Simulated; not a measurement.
A structure of In-slab on MoSe2 (a run towards one local minimum of the spacing) (MoSe2 trigonal-prismatic (1H); facing atoms over hollows or bridges; layers strained to one cell) off equilibrium:

```yaml
crystal:
  lattice:
    - [3.28228, 0.00000, 0.00000]
    - [-1.64114, 2.84254, 0.00000]
    - [0.00000, 0.00000, 32.38100]
  atoms:
    - { symbol: Se, position: [0.66667, 0.33333, 0.27794] }
    - { symbol: Mo, position: [0.33333, 0.66667, 0.32951] }
    - { symbol: Se, position: [0.66667, 0.33333, 0.38109] }
    - { symbol: In, position: [0.00000, 0.00000, 0.47065] }
    - { symbol: In, position: [0.33333, 0.66667, 0.55445] }
    - { symbol: In, position: [0.66667, 0.33333, 0.63825] }
    - { symbol: In, position: [0.00000, 0.00000, 0.72205] }
```

Calculation: PBE (plane waves to 420 eV, PAW). Spin–orbit coupling is left out; the runs are not spin-polarised. Its k-point mesh 15×15×1, Fermi–Dirac width 0.05 eV. A dipole correction is on.

### Question
What forces act on the atoms (eV/Å, in the order given)?

### Answer
| atom | Fx | Fy | Fz |
|---|---|---|---|
| Se1 | 0.000 | 0.000 | -0.241 |
| Mo2 | 0.000 | 0.000 | -0.157 |
| Se3 | 0.000 | 0.000 | 0.170 |
| In4 | 0.000 | 0.000 | 0.062 |
| In5 | 0.000 | 0.000 | 0.170 |
| In6 | 0.000 | 0.000 | -0.098 |
| In7 | 0.000 | 0.000 | 0.095 |
